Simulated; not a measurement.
A structure of rock-salt NbC (0 0 1) on rock-salt MgO (0 0 1) (film strained to the substrate, started from cuts of the bulks and a machine-learned relaxation; slabs Mg8O8 and C6Nb6) off equilibrium:

```xyz
28
Lattice="3.0078 0.0000 -0.0665 0.0000 3.0078 0.0409 0.8166 0.6712 32.6700" Properties=species:S:1:pos:R:3 pbc="T T T"
Mg     2.7011     2.9732     3.8911
Mg     1.1534     1.4729     1.7819
Mg     2.7865     2.9691     8.1562
Mg     1.2358     1.4731     6.0368
Mg     2.8747     2.8842    12.4335
Mg     1.3334     1.4334    10.3058
Mg     2.8924     2.7763    16.7720
Mg     1.3875     1.3227    14.5835
O      1.1976     1.4699     3.9509
O      2.6570     2.9770     1.7949
O      1.2836     1.4638     8.1990
O      2.7407     2.9764     6.0579
O      1.3700     1.3795    12.4585
O      2.8371     2.9357    10.3186
O      1.3852     1.2731    16.7237
O      2.8906     2.8270    14.5759
C      1.4126     1.1858    21.5134
C      2.8821     2.7237    19.0853
C      1.5174     1.0808    26.2432
C      2.9579     2.6409    23.8620
C      1.6473     0.9913    31.0697
C      3.0869     2.5313    28.6047
Nb     2.9152     2.6908    21.4966
Nb     1.3807     1.2177    19.2094
Nb     3.0214     2.5828    26.2386
Nb     1.4539     1.1369    23.8847
Nb     3.1456     2.4969    30.8354
Nb     1.5827     1.0266    28.6030
```

Method: PBE (plane waves to 420 eV, PAW). Spin–orbit coupling is left out; the runs are not spin-polarised. Its k-point mesh 10×10×1, Fermi–Dirac width 0.05 eV.

Task: What forces act on the atoms (eV/Å, in the order given), and what is the pressure?

Result: 
| atom | Fx | Fy | Fz |
|---|---|---|---|
| Mg1 | -0.006 | 0.008 | 0.302 |
| Mg2 | -0.034 | 0.011 | 0.297 |
| Mg3 | 0.009 | -0.044 | 0.118 |
| Mg4 | 0.017 | -0.021 | 0.212 |
| Mg5 | -0.041 | -0.008 | -0.172 |
| Mg6 | -0.024 | -0.038 | 0.010 |
| Mg7 | -0.011 | 0.022 | -0.793 |
| Mg8 | -0.029 | 0.022 | -0.314 |
| O9 | -0.017 | 0.008 | -0.343 |
| O10 | -0.043 | 0.009 | -0.318 |
| O11 | 0.002 | -0.042 | -0.080 |
| O12 | 0.010 | -0.022 | -0.164 |
| O13 | -0.033 | -0.009 | 0.171 |
| O14 | -0.023 | -0.036 | -0.012 |
| O15 | 0.011 | -0.009 | 0.846 |
| O16 | -0.019 | 0.006 | 0.465 |
| C17 | -0.020 | 0.002 | -0.080 |
| C18 | 0.021 | 0.009 | 0.255 |
| C19 | 0.000 | -0.036 | 0.069 |
| C20 | 0.015 | 0.000 | 0.143 |
| C21 | 0.003 | 0.010 | -0.046 |
| C22 | 0.003 | -0.015 | 0.334 |
| Nb23 | 0.063 | -0.066 | -0.279 |
| Nb24 | 0.075 | 0.036 | 0.776 |
| Nb25 | -0.001 | 0.054 | -0.242 |
| Nb26 | 0.077 | -0.041 | 0.002 |
| Nb27 | 0.004 | 0.099 | -0.888 |
| Nb28 | -0.012 | 0.091 | -0.271 |

Pressure: 8.84 GPa.
